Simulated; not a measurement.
Terminations of the (110) surface of 3C silicon carbide, measured from the surface 'H on every dangling bond'. Atoms come from or go to: Cl: ½ Cl2(g), H: ½ H2(g). ΔE is the energy of forming the row's surface from that one (negative: more stable at these reservoirs); the vacuum level's shift is aligned on the shared bottom. No zero-point or thermal terms. These are constructed structures in small cells; real faces may alloy, dewet or reconstruct in larger ones, and not all known structures of the face are among them. Slabs of about 14 Å with all that they carry, Fermi-Dirac smearing of 0.025 eV. Bottom of the slabs: built like the top, H on every dangling bond, free. Relaxed from the named starts with such symmetry as they have, on meshes of like density; energies extrapolated to zero smearing; no spin-orbit coupling, no U. Spin-polarised runs, if any, are marked in brackets, and their order is one that fits the cell; the others ran without spin. Where a second, spin-polarised start was run, the lower counts. A dash marks a value that is undefined for that row (no clear gap, or no work function of a gapped slab) or was not read reliably on its mesh.

The numbers are results of PBE (plane waves to 420 eV, PAW), not measurements.

```json
[
 {"surface": "H on 3 of 4 dangling bonds, none on a one-bond C at depth 0.0 Å [spin, 1.0 μB a cell]", "atoms added per 1x1": "-0.5 H", "ΔE per 1x1 (eV)": "[?]", "shift of the vacuum level (eV)": "0.32"},
 {"surface": "H on every dangling bond", "atoms added per 1x1": "none", "ΔE per 1x1 (eV)": "0.00", "shift of the vacuum level (eV)": "0.00"},
 {"surface": "no caps [spin start, no net moment]", "atoms added per 1x1": "-2 H", "ΔE per 1x1 (eV)": "2.53", "shift of the vacuum level (eV)": "0.99"},
 {"surface": "Cl on a one-bond Si at depth 0.0 Å, H on the other 3 dangling bonds", "atoms added per 1x1": "+0.5 Cl, -0.5 H", "ΔE per 1x1 (eV)": "[?]", "shift of the vacuum level (eV)": "0.87"},
 {"surface": "H on 3 of 4 dangling bonds, none on a one-bond Si at depth 0.0 Å [spin, 1.0 μB a cell]", "atoms added per 1x1": "-0.5 H", "ΔE per 1x1 (eV)": "[?]", "shift of the vacuum level (eV)": "0.08"},
 {"surface": "one Cl, on a one-bond Si at depth 0.0 Å [spin, 1.0 μB a cell]", "atoms added per 1x1": "+0.5 Cl, -2 H", "ΔE per 1x1 (eV)": "1.58", "shift of the vacuum level (eV)": "1.48"},
 {"surface": "Cl on a one-bond C at depth 0.0 Å, H on the other 3 dangling bonds", "atoms added per 1x1": "+0.5 Cl, -0.5 H", "ΔE per 1x1 (eV)": "0.26", "shift of the vacuum level (eV)": "0.83"}
]
```

**Question.** Some entries are withheld; supply them.

**Answer.** 
- H on 3 of 4 dangling bonds, none on a one-bond C at depth 0.0 Å [spin, 1.0 μB a cell], ΔE per 1x1 (eV): 1.05
- Cl on a one-bond Si at depth 0.0 Å, H on the other 3 dangling bonds, ΔE per 1x1 (eV): -0.83
- H on 3 of 4 dangling bonds, none on a one-bond Si at depth 0.0 Å [spin, 1.0 μB a cell], ΔE per 1x1 (eV): 0.75
